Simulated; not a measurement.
## SiO2 (space group P3_221, No. 154)

```xyz
9
Lattice="4.8658 0.0000 0.0000 -2.4329 4.2139 0.0000 0.0000 0.0000 5.3652" Properties=species:S:1:pos:R:3 pbc="T T T"
Si    -1.1307     1.9584     1.7884
Si     1.3022     2.2555     0.0000
Si     2.2614     0.0000     3.5768
O      0.3432     1.7325     1.1867
O      0.7609     3.6449     4.7635
O      3.1938     0.5690     2.3901
O      2.7762     2.4814     0.6017
O      1.3288     1.1635     4.1785
O     -1.1041     3.0504     2.9751
```

Method: plane-wave PAW DFT at the LDA level (unnamed code 420 eV), without spin-orbit coupling. Settings: 8×8×6 k-points, 0.05 eV Fermi–Dirac smearing.

The volume per atom is 12.22 Å³. The density comes out as 2.72 g/cm³, the band gap is 5.83 eV, indirect, K → Γ and the electron mass is 0.50 mₑ. The lowest conduction-band minima above the VBM is Γ 5.83 eV and the total energy is -574.240 eV/atom (σ→0; compares only within this code and set-up).

Effective masses come from finite differences of ±0.01 Å⁻¹. Gaps are Kohn–Sham eigenvalue differences; semilocal functionals usually give less than the measured gap. Whether these cells are dynamically stable was not tested.
